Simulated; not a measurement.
**A computed series for LaAlO3: response to strain**

Start from LaAlO3 in the cubic perovskite structure (space group Pm-3m, No. 221).

```yaml
crystal:
  lattice:
    - [3.81214, 0.00000, 0.00000]
    - [0.00000, 3.81214, 0.00000]
    - [0.00000, 0.00000, 3.81214]
  atoms:
    - { symbol: La, position: [0.50000, 0.50000, 0.50000] }
    - { symbol: Al, position: [0.00000, 0.00000, 0.00000] }
    - { symbol: O, position: [0.00000, 0.50000, 0.00000] }
    - { symbol: O, position: [0.50000, 0.00000, 0.00000] }
    - { symbol: O, position: [0.00000, 0.00000, 0.50000] }
```

Cartesian axes are those of the cell as printed.

Strains are applied to the cell and any free atomic positions relax; under biaxial strain the out-of-plane vector relaxes too.

Calculations: PBE (PAW, no spin-orbit coupling), earlier PAW set.

Candidates:
(a) isotropic strain +3.51 %
(b) biaxial strain +1.87 %, plane normal [110], relaxed out of plane
(c) biaxial strain −4.74 %, plane normal [111], relaxed out of plane

Before the change:

| Property | Result |
|---|---|
| Band gap | 3.50 eV |

Q: Order them by band gap, lowest first.

A: (b) biaxial strain +1.87 %, plane normal [110], relaxed out of plane (3.26 eV), (a) isotropic strain +3.51 % (3.31 eV), (c) biaxial strain −4.74 %, plane normal [111], relaxed out of plane (3.35 eV)

Stability against distortions was not tested. Many cubic perovskites are stable only at high temperature; tilts and polar distortions were not tested.
